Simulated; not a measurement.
We consider CsCl-type TlI (high-temperature phase), described by Hartree–Fock (plane waves, PAW).

Numerical settings: plane-wave cutoff 460 eV, 6×6×6 k mesh, Fermi–Dirac smearing 0.01 eV, scalar-relativistic PAW data made under PBE.

Cell (relaxed at this level):

```yaml
crystal:
  lattice:
    - [4.63057, 0.00000, 0.00000]
    - [0.00000, 4.63057, 0.00000]
    - [0.00000, 0.00000, 4.63057]
  atoms:
    - { symbol: Tl, position: [0.00000, 0.00000, 0.00000] }
    - { symbol: I, position: [0.50000, 0.50000, 0.50000] }
```

**Question.** What does this level give for the bulk modulus B0, band gap, smallest direct gap on the k points sampled and direct gap at Γ?

**Answer.** 
* **bulk modulus B0**: 9.62 GPa
* **band gap**: 8.18 eV (on the SCF k mesh)
* **smallest direct gap on the k points sampled**: 8.28 eV
* **direct gap at Γ**: 13.08 eV

Note: the cell is over a tenth larger than the published one: the level's own overestimate first of all, though another phase or state, or a fault of the published cell, is possible.

Spin–orbit coupling is not included; with these elements it can move the gap by several tenths of an eV or more.

Computed values are for the static lattice.

Computing time: about 40 core-minutes (a rough figure).

The program is a quantum-chemistry and plane-wave code.
